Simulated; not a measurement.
ZrSeS (P3m1, No. 156, 3 atoms in the cell; start mp-1215215): lattice parameter a by level of theory

No measured value is used here.

| level (code) | value (Å) |
|---|---|
| LDA | 3.646 |
| PBE | 3.741 |
| PBEsol | (withheld) |
| PBE-D3(BJ) | 3.685 |
| r²SCAN | 3.749 |
| r²SCAN+rVV10 | (withheld) |

Q: Fill in the missing entries.

A: 
- PBEsol, value (Å): 3.678
- r²SCAN+rVV10, value (Å): 3.731

PBE, PBE-D3(BJ): the relaxation could not lower the start's symmetry, so the cell can be a saddle point above a distorted one. Cutoffs differ between the levels. The program's density-functional and Hartree–Fock values are scalar-relativistic unless marked +SOC, with PAW data made under PBE.

A start named mp-… is a Materials Project structure, which need not be a measured phase.
